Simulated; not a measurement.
What tensor shear ε_xz = +0.86 % does to Be

The parent structure is Be in the hcp (Mg type) structure (space group P6_3/mmc, No. 194; a = 2.2627 Å, c = 3.5664 Å; relaxed with 0.1 eV smearing). Axes: x lies along a and z along c of the hexagonal cell.

It is then changed as follows: a pure shear with ε_xz = ε_zx = 0.0086; the atoms relax in the strained cell.

All numbers come from Kohn–Sham DFT with the PBE functional, run with PAW and 420 eV plane waves, spin-orbit coupling left out. Γ-centred 29×29×16 mesh, Fermi–Dirac width 0.1 eV.

```csv
quantity,base,changed,shift
volume per atom,7.91 Å³,7.91 Å³,0.00 Å³
space group,P6_3/mmc (No. 194),C2/c (No. 15),–
shortest interatomic distance,4.177 bohr,4.148 bohr,-0.0296 bohr
energy relative to the base (free energy F),0 meV/atom,+1.2 meV/atom,+1.2 meV/atom
"pressure (mean of the normal stresses, compression positive)",0.0 GPa,0.0 GPa,0.0 GPa
band gap,zero,zero,–
"stress (xx, yy, zz, yz, xz, xy; compression positive)",–,"(0.0, 0.0, 0.1, 0.0, -2.9, 0.0) GPa",–
```

Cost of the whole job for the changed cell (relaxation, final SCF and bands): around 60 core-seconds (rough).

Stability against distortions was not tested.
